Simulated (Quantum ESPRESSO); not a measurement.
Converging shifted k-point meshes: C (R-3m, 2 atoms in the cell)

```xyz
2
Lattice="1.2674 -0.7318 2.0697 0.0000 1.4635 2.0697 -1.2674 -0.7318 2.0697" Properties=species:S:1:pos:R:3 pbc="T T T"
C      0.0000     0.0000     0.0500
C      0.0000     0.0000     1.5523
```

Method of the run: PBE, GBRV 1.5 ultrasoft (PBE) pseudopotentials (plane waves; Quantum ESPRESSO 7.5).

Base settings: ecutwfc = 40 Ry; ecutrho = 200 Ry; occupations = smearing; smearing = fd; degauss = 0.000734986 Ry; potentials = {C: c_pbe_v1.2.uspp.F.UPF}; K_POINTS = automatic 12 12 12 0 0 0; conv_thr = 1e-10 Ry.

Only quantities that move along the ladder and can be compared are tabulated.

The count of work is k-points × plane waves × bands × iterations; it is no time. 

The starting cell has typed, rounded lattice constants, without a prior relaxation at this level. Its lattice was rescaled by up to half a per cent. One atom was moved a little off its site on purpose. In the base run, with a pressure of about -4 GPa the cell is away from its equilibrium volume at this level. In the base run, forces exceed 1 eV/Å.

```csv
K_POINTS,free energy less the last step's (meV/atom),pressure (GPa),largest difference of a force vector from the last step's (eV/Å),count of work / last
automatic 3 3 3 1 1 1,4.46,-3.92,0.046,0.0016
automatic 4 4 4 1 1 1,1.03,-4.12,0.005,0.0028
automatic 5 5 5 1 1 1,0.37,-4.17,0.001,0.0053
automatic 6 6 6 1 1 1,0.16,-4.19,0.002,0.0077
automatic 7 7 7 1 1 1,0.05,-4.20,0.001,0.012
automatic 8 8 8 1 1 1,0.03,-4.20,0.001,0.017
automatic 9 9 9 1 1 1,0.02,-4.20,0.000,0.024
automatic 10 10 10 1 1 1,0.01,-4.20,0.000,0.031
automatic 11 11 11 1 1 1,0.00,-4.20,0.000,0.041
automatic 12 12 12 1 1 1,-0.01,-4.20,0.000,0.050
automatic 14 14 14 1 1 1,0.01,-4.20,0.000,0.078
automatic 15 15 15 1 1 1,0.00,-4.20,0.000,0.096
automatic 17 17 17 1 1 1,0.00,-4.20,0.000,0.14
automatic 18 18 18 1 1 1,0.00,-4.20,0.000,0.16
automatic 20 20 20 1 1 1,0.00,-4.20,0.000,0.21
automatic 23 23 23 1 1 1,0.00,-4.20,0.000,0.32
automatic 25 25 25 1 1 1,0.00,-4.20,0.000,0.41
automatic 28 28 28 1 1 1,0.00,-4.20,0.000,0.57
automatic 31 31 31 1 1 1,0.00,-4.20,0.000,0.77
automatic 34 34 34 1 1 1,0.00,-4.20,0.000,1.0
```

Coarsest K_POINTS that holds the forces within 0.005 eV/Å of the last step, with all finer ones: automatic 5 5 5 1 1 1, at 0.0053 of the last step's count of work; the step before is off by 0.005 eV/Å.

Coarsest K_POINTS that holds the pressure within 0.05 GPa of the last step, with all finer ones: automatic 5 5 5 1 1 1, at 0.0053 of the last step's count of work; the step before is off by 0.08 GPa.

Coarsest K_POINTS that holds the free energy within 2 meV/atom of the last step, with all finer ones: automatic 4 4 4 1 1 1, at 0.0028 of the last step's count of work; the step before is off by 4.5 meV/atom.
